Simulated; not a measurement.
# Response to strain in SrTe

Take SrTe in the rock salt structure (space group Fm-3m, No. 225; a = 6.7190 Å) as the base. Axes: x, y, z lie along the cube axes.

Strains are applied to the cell and any free atomic positions relax; under biaxial strain the out-of-plane vector relaxes too.

The values are results of an electronic-structure code, PBE, PAW, cutoff 420 eV, without spin-orbit coupling, not measurements.

Candidates:
(a) biaxial strain −0.83 %, plane normal [111], relaxed out of plane
(b) biaxial strain +0.83 %, plane normal [111], relaxed out of plane
(c) biaxial strain +2.50 %, plane normal [111], relaxed out of plane
(d) biaxial strain −0.42 %, plane normal [111], relaxed out of plane
(e) biaxial strain +1.25 %, plane normal [111], relaxed out of plane

### Question
Order them by out-of-plane strain, lowest first.

### Answer
(c) biaxial strain +2.50 %, plane normal [111], relaxed out of plane (-2.20 %), (e) biaxial strain +1.25 %, plane normal [111], relaxed out of plane (-1.10 %), (b) biaxial strain +0.83 %, plane normal [111], relaxed out of plane (-0.73 %), (d) biaxial strain −0.42 %, plane normal [111], relaxed out of plane (+0.33 %), (a) biaxial strain −0.83 %, plane normal [111], relaxed out of plane (+0.70 %)

No phonon test of stability was made.
